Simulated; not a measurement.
Take C in the diamond structure (space group Fd-3m, No. 227; a = 3.572 Å) as the base. Axes: x, y, z lie along the cube axes.

Computed with PBE, scalar-relativistic without spin-orbit coupling.

Base values:

```
Quantity                        Result
-----------------------------  -------
Shortest interatomic distance  1.547 Å
Band gap                       4.13 eV
```

It is then changed as follows: compressive biaxial strain of 2.50 % in the plane normal to [001], as in epitaxy on a mismatched substrate; the out-of-plane cell vector and the atoms relax.

Q: Predict the new in-plane stress, shortest interatomic distance and band gap.

A: The mean in-plane stress (compression positive) amounts to +31.5 GPa; the shortest interatomic distance decreases by 0.0225 Å to 1.524 Å; the band gap decreases by 0.32 eV, from 4.13 eV to 3.81 eV.

Stability against distortions was not tested.
